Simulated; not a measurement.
A working input for Te8I3 (Cm, 11 atoms in the cell) (DFT, LDA (PW92), plane waves, default PAW files made with PBE):

Input:
```yaml
# Te8I3
crystal:
  lattice:
    - [2.27441000, -2.32080500, 0.00000000]
    - [2.27441000, 2.32080500, 0.00000000]
    - [-1.39451200, 0.00000000, 90.43845900]
  atoms:
    - { symbol: Te, position: [0.01536000, 0.01536000, 0.38727000] }
    - { symbol: Te, position: [0.02227000, 0.02227000, 0.19726000] }
    - { symbol: Te, position: [0.00814000, 0.00814000, 0.13041000] }
    - { symbol: Te, position: [0.00955000, 0.00955000, 0.01166000] }
    - { symbol: Te, position: [0.01539000, 0.01539000, 0.16390000] }
    - { symbol: Te, position: [0.03191000, 0.03191000, 0.31021000] }
    - { symbol: Te, position: [0.01549000, 0.01549000, 0.27969000] }
    - { symbol: Te, position: [0.02245000, 0.02245000, 0.04335000] }
    - { symbol: I, position: [0.51550000, 0.51550000, 0.34485000] }
    - { symbol: I, position: [0.52419000, 0.52419000, 0.24170000] }
    - { symbol: I, position: [0.52075000, 0.52075000, 0.08447000] }
kpoints:
  mp_grid: { grid: [5, 5, 1] }
hamiltonian:
  xc: lda
  pseudopotentials: { kind: paw }
scf:
  occupations: { method: fermi_dirac, width: 0.136 eV }
output:
  forces: true
  eigenvalues: true
  stress: true
```

The run converged in 10 iterations: free energy E − TS (on the zero of these files) -76683.5102 eV; Fermi level (on the code's own zero) 0.09 eV; pressure -1.33 GPa; largest force (vector length) 0.822 eV/Å. Each of these slips is then made, one at a time:

(1)
```diff
-  mp_grid: { grid: [5, 5, 1] }
+  mp_grid: { grid: [1, 1, 1] }
```

(2)
```diff
-    - [2.27441000, -2.32080500, 0.00000000]
-    - [2.27441000, 2.32080500, 0.00000000]
-    - [-1.39451200, 0.00000000, 90.43845900]
+    - [1.20356600, -1.22811700, 0.00000000]
+    - [1.20356600, 1.22811700, 0.00000000]
+    - [-0.73794400, 0.00000000, 47.85797100]
```

**Question.** How does each altered input end?

**Answer.** 
(1) A single k-point for a small metallic cell. The run converged in 37 iterations without an error; against the sound input the free energy rises by 5.39 eV/atom, the pressure goes from -1.33 to 7.17 GPa and the largest force goes from 0.822 to 2.302 eV/Å.

(2) Cell lengths in the wrong unit (bohr against Å). The run converged in 36 iterations without an error; against the sound input the free energy rises by 75.8 eV/atom, the pressure goes from -1.33 to 1748 GPa and the largest force goes from 0.822 to 157.6 eV/Å.

The starting cell comes from a database of computed structures (which also holds hypothetical and non-ambient phases and stackings), without a prior relaxation at this level. Its atoms lie in flat layers between 0.01 and 0.39 of the long axis and the rest is vacuum, so it is a slab, not a dense bulk crystal, and the pressures are averages over a cell that is mostly empty. The program's pressure includes its estimate of the finite-basis (Pulay) stress. Without a gap this mesh is coarse (it stands for a supercell whose shortest vector is 16 Å).

Left out of this page: 3 runs of the series outside the window shown, repeating another row's setting, or not comparable.
